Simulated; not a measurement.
Calculations: r2SCAN+rVV10/PAW, no spin-orbit coupling.

One of the cells below gave these results:

Band gap: 0.93 eV
Gap character: indirect

Cell A:

```xyz
2
Lattice="1.7804 1.0279 5.4030 -1.7804 1.0279 5.4030 0.0000 -2.0558 5.4030" Properties=species:S:1:pos:R:3 pbc="T T T"
As     0.0000     0.0000    10.1183
As     0.0000     0.0000     6.0907
```

Cell B:

```xyz
4
Lattice="3.5781 0.0000 0.0000 -1.7891 3.0988 0.0000 0.0000 0.0000 10.0142" Properties=species:S:1:pos:R:3 pbc="T T T"
As     0.0000     2.0658     1.6400
As     0.0000     0.0000     3.0081
As     0.0000     0.0000     7.0061
As     1.7891     1.0329     8.3742
```

Cell C:

```xyz
2
Lattice="3.5876 0.0000 0.0000 -1.7938 3.1070 0.0000 0.0000 0.0000 4.5130" Properties=species:S:1:pos:R:3 pbc="T T T"
As     1.7938     1.0357     1.5741
As     0.0000     2.0713     2.9389
```

Which cell is it?

Cell A, which is As in the A7 type structure (space group R-3m, No. 166; layered) after the change one layer a cell, next layer shifted sideways by a third of the long diagonal of the layer's own in-plane cell, start R-3m. The others: cell B has band gap 0.33 eV and gap character indirect, Γ → k = (0, 1/3, 0.200) in the run's primitive reciprocal basis; cell C has band gap zero.

Stability against distortions was not tested. k-point labels follow each cell's own Brillouin zone.
